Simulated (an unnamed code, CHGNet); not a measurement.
For ZrGe (Pnma, No. 62, 8 atoms in the cell; start mp-1025513), the machine-learned potential CHGNet-r²SCAN (trained on r²SCAN data) gives:

| Quantity | Value |
|---|---|
| equilibrium volume per atom | 18.68 Å³/atom |
| formation enthalpy | -0.997 eV/atom |

Q: What does r²SCAN in the unnamed code (plane waves, PAW) give for the same quantities?

A: 
- equilibrium volume per atom: 18.81 Å³/atom (goes up by 0.7 %)
- formation enthalpy: -0.880 eV/atom (moves by +0.117 eV/atom)

Changes are worked out from the printed values.

Unless a cell is named, each level is at its own relaxed cell (CHGNet-r²SCAN 18.68, r²SCAN 18.81 Å³/atom).

Caveats: the relaxation could not lower the start's symmetry, so the cell can be a saddle point above a distorted one (CHGNet-r²SCAN, r²SCAN). The unnamed code's density-functional and Hartree–Fock values are scalar-relativistic unless marked +SOC, with PAW data made under PBE.

A start named mp-… is a Materials Project structure, which need not be a measured phase.

The unnamed code is a first-principles code.
